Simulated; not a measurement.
Seebeck coefficient (μV/K, mean over directions) of n-type TlBr (Pm-3m) against carrier density, the program with r2SCAN+D4 with spin-orbit coupling, rigid bands. Computed gap 1.62 eV; densities at which minority carriers matter at this gap, or further valleys turn the trend, are left out. Conductivity mass 0.33 mₑ (harmonic mean over directions), N_c = 4.8e18 cm⁻³ at 300 K.

```json
[
 {"electron density": "1e16 cm⁻³", "300 K": "-741", "500 K": "-809"},
 {"electron density": "1e17 cm⁻³", "300 K": "-542", "500 K": "-610"},
 {"electron density": "1e18 cm⁻³", "300 K": "-346", "500 K": "(withheld)"},
 {"electron density": "3e18 cm⁻³", "300 K": "-254", "500 K": "(withheld)"},
 {"electron density": "1e19 cm⁻³", "300 K": "-162", "500 K": "(withheld)"},
 {"electron density": "3e19 cm⁻³", "300 K": "-94", "500 K": "-142"},
 {"electron density": "1e20 cm⁻³", "300 K": "-47", "500 K": "-77"},
 {"electron density": "3e20 cm⁻³", "300 K": "-28", "500 K": "-50"},
 {"electron density": "1e21 cm⁻³", "300 K": "-24", "500 K": "-40"}
]
```

Task: What belongs in the gaps?

Result: 
- 1e18 cm⁻³, 500 K: -413
- 3e18 cm⁻³, 500 K: -320
- 1e19 cm⁻³, 500 K: -222

Rigid bands with a gap fixed in temperature, one relaxation time for all states, no polarons or phonon drag, and whether or not such doping can be reached. Geometry: cell and atoms relaxed with r2SCAN+D4.
